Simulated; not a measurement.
Subject: the energy of one form of BeSnN2 over another. The value is E(A) − E(B), in meV per atom.

A: BeSnN2 (R-3m), 4 atoms in the cell; this is a structure built by hand that this text hasn't matched to a measured one, k-point mesh 14×14×14 on the run's own vectors.
```
BeSnN2
1.0
   -1.51996     2.63265     0.00000
   -3.03993     0.00000     0.00000
   -1.51996     0.87755     4.78805
Be Sn N
1 1 2
Direct
  0.00000   0.00000   0.00000
  0.50000   0.50000   0.50000
  0.74247   0.74247   0.77259
  0.25753   0.25753   0.22741
```

B: BeSnN2 (Pna2₁), 16 atoms in the cell; this is a structure built by hand that this text hasn't matched to a measured one, k-point mesh 8×8×6 on the run's own vectors.
```
CELL_PARAMETERS angstrom
      0.00000     0.00000     5.10253
      5.48562     0.00000     0.00000
      0.00000     6.22712     0.00000
ATOMIC_POSITIONS crystal
  Sn 0.99693 0.60416 0.87801
  Sn 0.49693 0.39584 0.12199
  Sn 0.49693 0.89584 0.37801
  Sn 0.99693 0.10416 0.62199
  Be 0.99941 0.07530 0.12476
  Be 0.49941 0.92470 0.87524
  Be 0.49941 0.42470 0.62476
  Be 0.99941 0.57530 0.37524
  N  0.40574 0.60507 0.85061
  N  0.90574 0.39493 0.14939
  N  0.90574 0.89493 0.35061
  N  0.40574 0.10507 0.64939
  N  0.34393 0.55061 0.40042
  N  0.84393 0.44939 0.59958
  N  0.84393 0.94939 0.90042
  N  0.34393 0.05061 0.09958
```

All numbers come from an electronic-structure code, plane waves with PAW, its PAW set soft_1, cutoff 420 eV, 500 eV for r2SCAN. The structures are at rest with PBE+D3(BJ); other levels are single points on them. HSE06 runs on coarser k-point meshes, mended by the PBE difference between the two meshes. Neutral cells; Fermi-Dirac smearing of at most 0.05 eV in the solids, energies taken to zero width. The lattices are those relaxed with PBE+D3(BJ), so at other levels the solids can be strained, which adds to the spread. A dispersion term (D3(BJ), or D4 for r2SCAN) was computed beside these levels and is taken off wherever the name lacks it. Space groups of crystals are read within 0.01 Å. No zero-point or thermal terms. No structure search was made; lower ones may exist. The runs are scalar-relativistic, without spin-orbit coupling. No phonons were computed, so the higher form may be unstable once its symmetry is let go.

Problem. Give the value at the level HSE06.

Solution. 556 meV/atom for A less B, so BeSnN2 (Pna2₁) (B) lies lower.

Problem. How does the value move with the functional?

Solution. 
| Level | value (meV/atom) | less HSE06 |
|---|---|---|
| PBE | 547 | -9 |
| r2SCAN | 553 | -3 |

The levels shown span 9 meV/atom, from PBE (547) to HSE06 (556).
